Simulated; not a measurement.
**bcc W: the defect W vacancy + Mn on the W site**

Computed with PBE, PAW (plane waves to 420 eV). Details: 54-site cell; 4×4×4 shifted k-points; start: the W site; W 2.76 Å away; no spin–orbit coupling; no Hubbard U; finite-size errors of tenths of an eV; the relaxation kept the symmetry of the starting site; relaxed from one start, so a lower configuration may exist.

Neighbours after relaxation, in Å: of the emptied site: W 2.71, W 2.71, W 2.71, W 2.73, W 2.73, W 2.73, Mn 2.73, W 2.74 (the shell may go on); of the Mn atom: W 2.73, W 2.73, W 2.73, W 2.74, W 2.74, W 2.74, W 2.77.

Formation energies E_f are those of the neutral cell. Chemical conditions: host crystal and elements as references (Δμ(W) = 0.00 eV, Δμ(Mn) = 0.00 eV; Mn taken from its element, since no compound that bounds it was computed at this level; only phases computed here count, gases as isolated molecules at 0 K). Reference phases: Mn: fcc-type Mn, layered antiferromagnet (not α-Mn, the stable phase), W: bcc W.

The name describes the start; the neighbours show where the atoms ended.

| charge | moment (μB) | largest move off a lattice site (Å) | E_f, host crystal and elements as references (eV) |
|---|---|---|---|
| 0 | 2.2 | 0.05 | 3.65 |

The host is a metal, so the moment needn't be a whole number, and the defect has no charge levels in a gap.

Starting moments that weren't kept: charge 0 began with 4 μB and ended with 2.2.

All states together cost around 4 core-hours (rough).
